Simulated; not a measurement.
Starting structure for the (11-21) surface of hcp Os in its 1x1 cell, outermost plane spacing 0.66 Å in the ideal cut.

```
CELL_PARAMETERS angstrom
      4.77047     0.00000     0.00000
      2.38523     4.55943     0.00000
      0.00000     0.00000    26.00000
ATOMIC_POSITIONS crystal
  Os 0.44693 0.77281 0.31065
  Os 0.00746 0.31842 0.33590
  Os 0.90132 0.86403 0.36115
  Os 0.46184 0.40965 0.38639
  Os 0.35570 0.95526 0.41164
  Os 0.91623 0.50087 0.43688
  Os 0.81009 0.04649 0.46213
  Os 0.37062 0.59210 0.48738
  Os 0.26448 0.13771 0.51262
  Os 0.82500 0.68332 0.53787
  Os 0.71886 0.22894 0.56312
  Os 0.27939 0.77455 0.58836
  Os 0.17325 0.32016 0.61361
  Os 0.73378 0.86578 0.63885
  Os 0.62764 0.41139 0.66410
  Os 0.18816 0.95700 0.68935
```

Method: PBE (plane waves to 420 eV, PAW).

Model: 16-atom slab, 9.8 Å thick at the start (thin: gaps and levels are the slab's own), 9x8x1 mesh, Fermi-Dirac 0.1 eV, dipole correction, all atoms relaxed; symmetry of the start imposed; no spin, no spin-orbit, no U.

Question: Which atoms move most when this structure relaxes, how far, and what energy is gained?

Answer: the energy falls by 0.67 eV. Moves over a fifth of the largest (Å, atoms counted from 1):

| atom | Δx | Δy | Δz |
|---|---|---|---|
| Os1 | 0.01 | 0.02 | 0.19 |
| Os16 | -0.01 | -0.02 | -0.19 |
| Os2 | -0.02 | -0.03 | 0.07 |
| Os15 | 0.02 | 0.03 | -0.07 |
| Os4 | -0.02 | 0.00 | -0.05 |
| Os13 | 0.02 | 0.00 | 0.05 |
| Os3 | -0.02 | -0.03 | -0.03 |
| Os14 | 0.02 | 0.03 | 0.03 |

Path of the relaxation:

| step | E − E_final (eV) | largest force component (eV/Å) |
|---|---|---|
| 1 | 0.674 | 2.588 |
| 2 | 0.079 | 0.867 |
| 3 | 0.016 | 0.163 |
| 4 | 0.002 | 0.071 |
| 6 | 0.000 | 0.013 |
